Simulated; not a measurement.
The structure below was relaxed with plane-wave PAW DFT at the PBEsol level (unnamed code 420 eV), no spin-orbit coupling, earlier PAW set, at pressure 22.5 GPa.

```xyz
5
Lattice="3.6168 2.0881 2.9508 -3.6168 2.0881 2.9508 0.0000 -4.1763 2.9508" Properties=species:S:1:pos:R:3 pbc="T T T"
Cs     0.0000     0.0000     7.9779
Ge     0.0000     0.0000     3.6498
I      1.8345     1.0592     5.0473
I      0.0000    -2.1183     5.0473
I     -1.8345     1.0592     5.0473
```

### Question
Find the space group and the Wyckoff positions.

### Answer
Space group R3m, hexagonal axes (No. 160); a = 7.234 Å, b = 7.234 Å, c = 8.852 Å, α = 90.00°, β = 90.00°, γ = 120.00°

| atom | site | symmetry | x | y | z |
|---|---|---|---|---|---|
| Cs | 3a | 3m | 0.0000 | 0.0000 | 0.9012 |
| Ge | 3a | 3m | 0.0000 | 0.0000 | 0.4123 |
| I | 9b | .m | 0.1643 | 0.3285 | 0.2368 |

### Question
Describe the coordination.

### Answer
The crystal has 15 atoms in its conventional cell. Cell: a = b = 7.234 Å, c = 8.852 Å, α = β = 90.00°, γ = 120.00°. Cs is coordinated by 12 I at 3.614–3.617 Å (cuboctahedral). Ge has 6 I at 2.538–2.578 Å (octahedral). I has 2 Ge at 2.538–2.578 Å and 8 I at 3.564–3.669 Å and 4 Cs at 3.614–3.617 Å. (Neighbours: up to the widest gap in distance over summed covalent radii, below 1.35, at either atom; cation-cation and far metal-metal contacts left out.)

The mesh was chosen for an insulator and is coarse for the gapless case. Spin-orbit coupling, missing from the scalar runs, can matter with I. Load acts through the strain it causes; cell and atoms are relaxed under it. Stability against distortions was not tested. No other phases were tried under pressure. The final runs are not spin-polarised. Along this pressure series the structure jumps between pressure 2.1 GPa and pressure 4.5 GPa; cells beyond that are another form of it. The cell was made from CsGeI₃ (space group R3m, No. 160) by this change: pressure 22.5 GPa.
